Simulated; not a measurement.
Starting structure for a constructed model of the (100) surface of fcc Rh, a pseudomorphic layer of Mg in the host's stacking (bottom of the slab: a bare face, its two planes held).

```yaml
crystal:
  lattice:
    - [2.70822, 0.00000, 0.00000]
    - [0.00000, 2.70822, 0.00000]
    - [0.00000, 0.00000, 28.00000]
  atoms:
    - { symbol: Rh, position: [0.50000, 0.50000, 0.28895] }
    - { symbol: Rh, position: [0.00000, 0.00000, 0.35734] }
    - { symbol: Rh, position: [0.50000, 0.50000, 0.42573] }
    - { symbol: Rh, position: [0.00000, 0.00000, 0.49413] }
    - { symbol: Rh, position: [0.50000, 0.50000, 0.56252] }
    - { symbol: Rh, position: [0.00000, 0.00000, 0.63091] }
    - { symbol: Mg, position: [0.50000, 0.50000, 0.71105] }
```

The numbers are results of PBE (plane waves to 420 eV, PAW), not measurements.

Set-up: 7 atoms, 11.8 Å thick at the start; mesh 14x14x1; 0.1 eV smearing; dipole correction on; 2 atoms held, the rest relaxed; held to the start's symmetry, so lower structures may exist; no spin, no spin-orbit, no U. Held atoms (counted from 1): 1, 2.

Question: Which atoms move most when this structure relaxes, how far, and what energy is gained?

Answer: the energy falls by 0.17 eV. It is one candidate, not shown to be the stable structure of the face. Moves over a fifth of the largest (Å, atoms counted from 1):

```csv
atom,Δx,Δy,Δz
Mg7,0.00,0.00,-0.34
```

Path of the relaxation:

```tsv
step	E − E_final (eV)	largest force component (eV/Å)
1	0.165	0.843
2	0.017	0.247
3	0.001	0.048
4	0.000	0.009
```
